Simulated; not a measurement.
**Effective masses and thermopower of a hypothetical litharge-type SnSe monolayer**

Here is the system, a tetragonal sheet (P4/nmm) and not the puckered orthorhombic layer of SnSe's known phase; the cell is given with the strain below already applied:

```yaml
crystal:
  lattice:
    - [5.03181, 0.00000, 0.00000]
    - [0.00000, 5.03181, 0.00000]
    - [0.00000, 0.00000, 18.79633]
  atoms:
    - { symbol: Sn, position: [0.50000, 0.00000, 0.56675] }
    - { symbol: Sn, position: [0.00000, 0.50000, 0.43325] }
    - { symbol: Se, position: [0.00000, 0.00000, 0.50000] }
    - { symbol: Se, position: [0.50000, 0.50000, 0.50000] }
```

All values below come from PBEsol, rigid bands (plane waves, PAW, scalar-relativistic). Condition of this run: biaxial strain -1 %. Geometry: cell and atoms relaxed with PBEsol, then loaded as said.

band gap: 0.96 eV
electron conductivity mass (300 K, dilute): 1.16 mₑ
effective density of states N_c (300 K): 7.8e13 cm⁻²
Seebeck coefficient, n-type 1.9e12 cm⁻², 300 K: -459 μV/K

Rigid bands; masses and Seebeck coefficients take one relaxation time τ for all states and one kind of carrier; polarons and phonon drag are left out. Spin-orbit coupling is left out.
